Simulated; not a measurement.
A set of related cells and their work function (top / bottom face where they differ).

Cell A: a sheet of composition Sc2 laid out as a (0001) plane of Sc (hcp, P6₃/mmc), 2 atoms, hexagonal cell of 3.32 Å (9.5 Å²), symmetry P-3m1, 2.4 Å thick under 16 Å of vacuum, in-plane vectors held at the crystal's; planes from bottom to top: Sc × 2; all atoms within 0.5 Å of the crystal's sites, so no reconstruction; a model cell; spin state with PBE: run without spin, k-point mesh 16×16×1.
```xyz
2
Lattice="3.3177 0.0000 0.0000 1.6589 2.8733 0.0000 0.0000 0.0000 18.5505" Properties=species:S:1:pos:R:3 pbc="T T T"
Sc     3.3177     1.9155     8.0881
Sc     0.0000     0.0000    10.4624
```

Cell B: a slab of Sc (hcp, P6₃/mmc) cut along (0001), 4 atoms, hexagonal cell of 3.32 Å (9.5 Å²), symmetry P-3m1, 7.6 Å thick under 16 Å of vacuum, in-plane vectors held at the crystal's; planes from bottom to top: Sc × 4; all atoms within 0.5 Å of the crystal's sites, so no reconstruction; spin state with PBE: run without spin, k-point mesh 16×16×1.
```
Sc
1.0
    3.31775     0.00000     0.00000
    1.65887     2.87325     0.00000
    0.00000     0.00000    23.65147
Sc
4
Cartesian
  3.31775   1.91550   8.00909
  0.00000   0.00000  10.51437
  3.31775   1.91550  13.13710
  0.00000   0.00000  15.64238
```

Cell C: a slab of Sc (hcp, P6₃/mmc) cut along (0001), 8 atoms, hexagonal cell of 3.32 Å (9.5 Å²), symmetry P-3m1, 18.0 Å thick under 16 Å of vacuum, in-plane vectors held at the crystal's; planes from bottom to top: Sc × 8; all atoms within 0.5 Å of the crystal's sites, so no reconstruction; spin state with PBE: run without spin, k-point mesh 16×16×1.
```
CELL_PARAMETERS angstrom
      3.31775     0.00000     0.00000
      1.65887     2.87325     0.00000
      0.00000     0.00000    33.85343
ATOMIC_POSITIONS crystal
  Sc 0.66667 0.66667 0.23408
  Sc 0.00000 0.00000 0.30809
  Sc 0.66667 0.66667 0.38512
  Sc 0.00000 0.00000 0.46173
  Sc 0.66667 0.66667 0.53827
  Sc 0.00000 0.00000 0.61488
  Sc 0.66667 0.66667 0.69191
  Sc 0.00000 0.00000 0.76592
```

Cell D: a slab of Sc (hcp, P6₃/mmc) cut along (0001), 16 atoms, hexagonal cell of 3.32 Å (9.5 Å²), symmetry P-3m1, 38.8 Å thick under 16 Å of vacuum, in-plane vectors held at the crystal's; planes from bottom to top: Sc × 16; all atoms within 0.5 Å of the crystal's sites, so no reconstruction; spin state with PBE: run without spin, k-point mesh 16×16×1.
```
CELL_PARAMETERS angstrom
      3.31775     0.00000     0.00000
      1.65887     2.87325     0.00000
      0.00000     0.00000    54.25736
ATOMIC_POSITIONS crystal
  Sc 0.66667 0.66667 0.14290
  Sc 0.00000 0.00000 0.18909
  Sc 0.66667 0.66667 0.23716
  Sc 0.00000 0.00000 0.28497
  Sc 0.66667 0.66667 0.33274
  Sc 0.00000 0.00000 0.38052
  Sc 0.66667 0.66667 0.42831
  Sc 0.00000 0.00000 0.47610
  Sc 0.66667 0.66667 0.52390
  Sc 0.00000 0.00000 0.57169
  Sc 0.66667 0.66667 0.61948
  Sc 0.00000 0.00000 0.66726
  Sc 0.66667 0.66667 0.71503
  Sc 0.00000 0.00000 0.76284
  Sc 0.66667 0.66667 0.81091
  Sc 0.00000 0.00000 0.85710
```

All numbers come from an electronic-structure code, plane waves with PAW, the program's default PAW set, cutoff 420 eV, 500 eV for r2SCAN. The structures are at rest with PBE, within the held lattices; other levels are single points on them. Neutral cells; Fermi-Dirac smearing of at most 0.10 eV in the solids, energies taken to zero width. The lattices are those relaxed with PBE or held as stated, so at other levels the solids can be strained, which adds to the spread. The structures are the rest points that the relaxations reached, not proven lowest. No correction for cell size. A dispersion term ran beside these levels; it doesn't touch the electrons. Vacuum level less Fermi level; the slabs are metallic.

Problem. Give the work function (top / bottom face where they differ) (eV) at the level r2SCAN, cell by cell.

Solution. 
```csv
system,r2SCAN
A,3.57
B,3.65
C,3.66
D,3.66
```

With r2SCAN the top face's value is lowest for A and highest for C and D.

Problem. And at the other levels?

Solution. 
```
system   PBE
------  ----
A       3.48
B       3.58
C       3.58
D       3.59
```

With PBE the top face's value is lowest for A and highest for D.
